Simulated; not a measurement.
**A computed series for YN: response to strain**

Consider YN in the rock salt structure (space group Fm-3m, No. 225; a = 4.856 Å). Axes: x, y, z lie along the cube axes.

Strains are applied to the cell and any free atomic positions relax; under biaxial strain the out-of-plane vector relaxes too.

Method: PBEsol (PAW, no spin-orbit coupling).

Notes on the quantities. energy relative to the base: free energy F; pressure: mean of the normal stresses, compression positive.

| case | energy relative to the base | band gap | volume per atom | pressure |
|---|---|---|---|---|
| base | 0 meV/atom | 0.08 eV | 14.31 Å³ | 0.0 GPa |
| biaxial strain −3.07 %, plane normal [001], relaxed out of plane | +37 meV/atom | zero | 13.66 Å³ | 9.8 GPa |
| biaxial strain −1.87 %, plane normal [001], relaxed out of plane | +13 meV/atom | zero | 13.91 Å³ | 5.5 GPa |
| biaxial strain −0.18 %, plane normal [001], relaxed out of plane | +0.1 meV/atom | 0.07 eV | 14.28 Å³ | 0.48 GPa |
| tensor shear ε_xy = −1.65 % | +6.1 meV/atom | zero | 14.31 Å³ | 0.0 GPa |

A case with no gap was solved on a k-mesh chosen for an insulator, which is coarse for it. Whether these cells are dynamically stable was not tested. All final runs are without spin polarisation. A zero or small gap of YN can be the functional's error rather than a property of the material.
